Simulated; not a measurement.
Take W in the bcc (W type) structure (space group Im-3m, No. 229; a = 3.154 Å; relaxed with 0.1 eV smearing) as the base. Axes: x, y, z lie along the cube axes.

The values are results of DFT with PBEsol, PAW potentials and a 420 eV plane-wave cutoff, no spin-orbit coupling, not measurements.

Strains are applied to the cell and any free atomic positions relax.

One change was made to it. Results:

The energy rises by 0.7 meV/atom; the shortest interatomic distance rises by 0.0046 Å, from 2.732 Å to 2.736 Å.

### Question
Name the change that was made.
(A) uniaxial strain ε_zz = −0.50 %
(B) uniaxial strain ε_zz = −2.00 %
(C) uniaxial strain ε_zz = +2.00 %
(D) uniaxial strain ε_zz = −1.50 %
(E) uniaxial strain ε_zz = +0.50 %

### Answer
E, uniaxial strain ε_zz = +0.50 %. For comparison, the shortest interatomic distance in the other runs: uniaxial strain ε_zz = −0.50 % gives 2.727 Å; uniaxial strain ε_zz = −2.00 % gives 2.714 Å; uniaxial strain ε_zz = −1.50 % gives 2.718 Å; uniaxial strain ε_zz = +2.00 % gives 2.750 Å.

No phonon test of stability was made. The final runs are not spin-polarised.
